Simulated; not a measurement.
Band offset of BP/AlN (001) on BP by the potential line-up, from a (001) superlattice of 6 double layers of BP and 6 of AlN (both in the zinc blende type), in-plane lattice that of BP; the first cation plane of AlN is replaced by that of BP, so both interfaces are alike; the cell holds B7P6N6Al5 (AlN held in this type, which need not be the stable form). Offsets are the edge of AlN less that of BP.

Methods: PBE (plane waves to 420 eV, PAW); HSE06 (plane waves to 420 eV, PAW). Geometries and values that name no level are of the first. Spin–orbit coupling is left out; PBE gaps are too small against experiment. Its k-point mesh 7×7×1, Fermi–Dirac width 0.01 eV. HSE06 ran on meshes of its own (6×6×5); its edges and gaps are taken over the mesh and over extra points off it, mostly where PBE has its edges.

```csv
quantity (eV),BP,AlN
valence edge over the bulk's mean potential (HSE06),6.883,2.528
conduction edge over the same (HSE06),8.855,6.688
```

In the superlattice the mean electrostatic potential energy in AlN lies +2.092 eV against that in BP (PBE).

Task: Work out the offsets.

Result: Valence: 2.528 − (6.883) + (+2.092) = -2.26 eV. Conduction: 6.688 − (8.855) + (+2.092) = -0.07 eV.
